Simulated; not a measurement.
Band gap of antifluorite K2Se at several levels of theory

No measured value is used here.

| level (code) | value (eV) | cell (Å³/atom) |
|---|---|---|
| PBEsol | 2.11 (indirect) | 36.73 |
| HSE06 | [?] | 36.73 |
| PBE0 | 3.75 (indirect) | 36.73 |

**Question.** Fill in the missing entries.

**Answer.** 
- HSE06, value (eV): 3.08 (indirect)

Computed values are for a static lattice. Spin–orbit coupling is included only where a level's name says +SOC; with heavier elements it mostly lowers gaps and can invert bands.  Values are at the PBEsol cell; PBEsol at the level's own relaxed cell. Cutoffs and k meshes differ between the levels. The program's density-functional and Hartree–Fock values are scalar-relativistic unless marked +SOC, with PAW data made under PBE.
